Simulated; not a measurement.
ZnS, response to strain

Consider ZnS in the zinc blende structure (space group F-43m, No. 216; a = 5.4435 Å). Axes: x, y, z lie along the cube axes.

Strains are applied to the cell and any free atomic positions relax; under biaxial strain the out-of-plane vector relaxes too.

The values are results of an electronic-structure code, PBE, PAW, cutoff 420 eV, no SOC, earlier PAW set, not measurements.

Candidates:
(a) biaxial strain −1.70 %, plane normal [111], relaxed out of plane
(b) isotropic strain −1.06 %
(c) uniaxial strain ε_zz = +0.85 %
(d) biaxial strain +3.05 %, plane normal [001], relaxed out of plane

Notes on the quantities. energy relative to the base: free energy F.

### Question
Order them by energy relative to the base, highest first.

### Answer
(d) biaxial strain +3.05 %, plane normal [001], relaxed out of plane (+9.7 meV/atom), (a) biaxial strain −1.70 %, plane normal [111], relaxed out of plane (+5.5 meV/atom), (b) isotropic strain −1.06 % (+4.6 meV/atom), (c) uniaxial strain ε_zz = +0.85 % (+0.4 meV/atom)

No phonon test of stability was made.
